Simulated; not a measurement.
The band gap in a series of structures.

Cell A: TlI (Cmcm), 4 atoms in the cell, k-point mesh 8×6×8 on the run's own vectors.
```cif
data_I2Tl2
_chemical_formula_sum 'Tl2 I2'
_space_group_name_H-M_alt 'P 1'
_space_group_IT_number 1
_cell_length_a 4.57609
_cell_length_b 5.23990
_cell_length_c 6.84507
_cell_angle_alpha 90.000
_cell_angle_beta 109.528
_cell_angle_gamma 90.000
loop_
_space_group_symop_operation_xyz
  'x, y, z'
loop_
_atom_site_label
_atom_site_type_symbol
_atom_site_fract_x
_atom_site_fract_y
_atom_site_fract_z
_atom_site_occupancy
Tl1 Tl 0.39214 0.25000 0.78429 1
Tl2 Tl 0.60786 0.75000 0.21571 1
I1 I 0.13447 0.25000 0.26893 1
I2 I 0.86553 0.75000 0.73107 1
```

Cell B: TlI (CsCl type, Pm-3m), 2 atoms in the cell, k-point mesh 8×8×8 on the run's own vectors.
Space group Pm-3m (No. 221); a = b = c = 4.1955 Å, α = β = γ = 90.00°

```tsv
atom	site	symmetry	x	y	z
Tl	1a	m-3m	0.0000	0.0000	0.0000
I	1b	m-3m	0.5000	0.5000	0.5000
```

Computed with an electronic-structure code (plane waves, PAW), the program's default PAW set, cutoff 500 eV. The structures are at rest with PBE+D3(BJ); other levels are single points on them. Neutral cells; Fermi-Dirac smearing of at most 0.05 eV in the solids, energies taken to zero width. The lattices are those relaxed with PBE+D3(BJ), so at other levels the solids can be strained. Spin-orbit coupling is left out. A dispersion term ran beside these levels; it doesn't touch the electrons. Gaps are highest filled to lowest empty Kohn-Sham level on the run's k-point mesh, states of defects and surfaces included; edges off the mesh make the true gap smaller, and under 0.08 eV counts as none; a gap is called direct where the least direct separation is within 0.02 eV of it.

### Question
Predict the band gap (eV) of each cell with r2SCAN.

### Answer
| system | r2SCAN |
|---|---|
| A | 2.59 (indirect) |
| B | 2.00 (indirect) |

With r2SCAN the value of A exceeds that of B by 0.59 eV.

The program is a quantum-chemistry and plane-wave code.
